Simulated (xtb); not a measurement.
xtb 6.7.1, GFN1-xTB: Hf(NMe2)(OSiH3)(Cp)2 (C[N](C)[Hf+2][O][SiH3].c1cc[cH-]c1.c1cc[cH-]c1), 35 atoms. The geometry is a generated start, not checked to be a minimum at this level.

```
Quantity                   Value
-----------------  -------------
run flags                 --grad
method                  GFN1-xTB
--acc                1 (default)
--etemp (K)        300 (default)
basis functions              114
valence electrons             86
```

Charge 0 and multiplicity 1 are set for this test and not shown to be the ground state.

One run each on 1 thread. Values of broydamp tried: 0.02, 0.05, 0.1, 0.2, 0.4 (default), 0.6, 0.8, 1.

Question: How does the count of SCC iterations change with broydamp, and where is it least?

Answer: Fewest SCC iterations, within one of each other: 0.2 with 14, 0.6 with 15. The count rises to 24 at 0.02. All converge to one solution.

```csv
broydamp,SCC iterations,end
0.02,24,same solution
0.05,23,same solution
0.1,17,same solution
0.2,14,same solution
0.4 (default),16,same solution
0.6,15,same solution
0.8,16,same solution
1,17,same solution
```
